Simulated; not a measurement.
Consider Mg$_{2}$C (space group Pn-3m, No. 224; a = 4.8086 Å; a hypothetical phase, not in the database extracts checked). Axes: x, y, z lie along the cube axes.

All numbers come from PBEsol, no spin-orbit coupling.

Now apply this change: the cell is compressed by 1.20 % along y with no lateral relaxation, atoms relaxed at fixed cell.

**Question.** What does the calculation give for the energy relative to the base after the change?

**Answer.** The energy goes up by 0.5 meV/atom.

**Question.** What happens to the valley order?

**Answer.** The valley order (the lowest conduction-band minima on the path, energy above the VBM, named in the base's zone) comes out as Γ lowest, about level with the VBM (the path is too coarse near Γ to tell a small gap from a band crossing); M along [011] 1.10 eV; M along [101] 1.15 eV.

The cells carry an imposed strain or load. Whether these cells are dynamically stable was not tested. The final runs are not spin-polarised.
